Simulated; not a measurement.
Structure of amorphous Ge₂₀Te₈₀ (periodic cell):

```xyz
100
Lattice="15.1137 -0.0213 -0.3021 -0.0213 14.9323 0.5168 -0.3021 0.5168 15.4385" Properties=species:S:1:pos:R:3 pbc="T T T"
Ge     8.8948     7.7227    14.0759
Ge     5.6975     2.1774     2.1676
Ge     6.8349     3.9205     9.0920
Ge    13.4769     1.0206    12.0013
Ge     9.6847    14.3086    11.3923
Ge     5.5386    13.5513     7.4309
Ge    14.8088     0.5268     5.9377
Ge     5.6541     7.7646     0.7129
Ge     0.5940     4.4814     6.9525
Ge     1.2722    13.5740    13.3770
Ge     5.3975     9.7680     5.5330
Ge     8.4263    11.5515    13.9718
Ge    11.4894     2.2983     0.6961
Ge    13.7815     5.2212    10.3889
Ge     9.2344    11.1909     7.5174
Ge     1.0192     6.9359     3.8854
Ge     2.2746     6.2307    11.7831
Ge    -0.0706    11.6566     5.1018
Ge    12.8402    12.1531    12.6085
Ge    11.3077     3.5869     6.0050
Te    10.9161     5.1399     3.6567
Te    12.0382    12.3897     5.4888
Te    10.1967     1.3440     4.9006
Te    12.2672     3.4032    12.0131
Te    11.4335     8.2735     9.9098
Te     5.6496     6.1351     9.9855
Te     2.6688     5.9499     7.6190
Te     8.3223     7.4946     8.6736
Te     8.0453     7.6705     4.3968
Te     2.1568    10.5010     3.4022
Te     5.5663    14.9823     9.7536
Te    14.4790    11.5117    14.6032
Te     3.5191    14.3413     5.6188
Te    11.3907    14.4001    13.5737
Te     8.0259    13.3841     6.4851
Te    12.1415     5.2166    15.1605
Te    11.0648     8.9798    14.9703
Te     1.2199     2.6079     5.1928
Te    10.7729    12.4405     9.9039
Te     4.9419    10.9600     8.0898
Te    11.4219     0.4768     7.4724
Te    14.0708     6.1550     5.2455
Te     1.3264     7.6096     9.6962
Te     7.3753    10.4242     9.3828
Te     2.9352    12.6097     0.4149
Te     0.3343     4.9664    13.0867
Te     0.0249     8.5772     2.0568
Te     3.8224     4.2347    11.0970
Te    14.7797     4.5663     1.3211
Te     2.6725    11.4338    11.9331
Te     6.2588    10.3424     1.6806
Te     0.0527     0.9310    14.4405
Te     7.3278    13.4749    12.2627
Te     7.3446     4.4981    13.4748
Te     1.7446    14.3378     8.2137
Te    14.6150     9.0031     6.5317
Te     9.7086     1.6143     9.4562
Te     4.9141     2.3236     7.6976
Te     2.8215     5.0985     3.1762
Te     3.5239    15.2664    12.5564
Te    14.3769     3.1012     8.4362
Te     9.0740     9.3656     1.3443
Te    13.3566     3.4689     3.9775
Te     2.4500     8.4633     5.6097
Te    12.9498     7.3830    12.1360
Te     1.0488    11.5896     7.5980
Te     8.0249     6.2522     0.7919
Te     0.5144    14.2797     4.3855
Te     4.5788    12.0529     3.9712
Te     3.8623     0.8429    14.9095
Te     0.4767     9.4092    12.1555
Te     7.3533    15.2859    15.2157
Te     6.3864     7.0010     6.6741
Te    12.3776    11.3207     2.9041
Te     7.1738     2.5280    11.3931
Te    13.1080     0.7152     2.1780
Te     9.4260     3.0273     2.3691
Te     3.8777     7.5307    13.4472
Te     9.8189     5.7706    12.5609
Te     6.3262     3.8523     4.1993
Te     4.2354    11.3418    14.3383
Te     1.6799     5.8251    15.4936
Te    -0.2057    14.6102    10.8344
Te     9.2837     4.7222     8.1910
Te     5.1753     6.8188     3.3589
Te     1.9164     8.6584    15.3889
Te     8.0395    10.5057     5.1051
Te     9.7706     1.8852    13.9036
Te     7.6837     0.3586     2.0150
Te    14.0110    13.4781     0.7983
Te     7.3423     1.8090     5.9599
Te    12.1246     6.0661     8.2811
Te    12.0533    10.1008     7.2151
Te    10.1406    12.0073     1.3911
Te     4.8611     3.8393    15.3010
Te    13.9619    11.1446    10.3730
Te     7.0454     9.3625    13.0543
Te     1.5219     1.9459    10.5303
Te     3.3654     0.9464     2.4113
Te    10.5422    10.6771    12.3342
```

The numbers are results of PBE, scalar-relativistic without spin-orbit coupling, PAW (unnamed code default set, large-core Te) (plane waves to 420 eV), not measurements.

A CHGNet melt-quench gave the starting glass, which DFT then relaxed. The hot cell started wider than the set density and was brought back towards it in steps. It is the lowest in DFT energy of 4 quenches. It is a model cell: composition and starting density were chosen by hand, and all elements were melted together. No dispersion term was used. Its density started from a set value of 5.57 and ended at 5.57 g/cm³. The quench (nominally 21 K/ps over its main leg) was far faster than any real one, so the model tends to hold more defects than a real film. A cell of this size samples the disorder only roughly. The volume was held where the preparation left it and the shape relaxed, at a PBE pressure of 0.7 GPa. Stress components on the final sampling reach 0.7 GPa. On a 2×2×2 Γ-centred mesh force components of up to 0.20 eV/Å stay, since the relaxation ran on the zone centre alone.

Neighbours within Ge-Ge 2.85 Å, Ge-Te 3.04 Å, Te-Te 3.31 Å count as bonded.

Problem. Give the coordination numbers, mean bond lengths and angles.

Solution. 
```yaml
Mean coordination of Ge: 3.70 (7 with 3, 12 with 4, 1 with 5)
Mean coordination of Te: 3.00 (22 with 2, 39 with 3, 17 with 4, 1 with 5, 1 with 6)
Mean Te-Te bond: 3.021 Å (spread 0.153 Å, 83 counted)
Mean Ge-Te bond: 2.758 Å (spread 0.099 Å, 74 counted)
Bond angle at Ge: mean 105.2°, spread 15.7°
Bond angle at Te: mean 103.6°, spread 28.3°
```
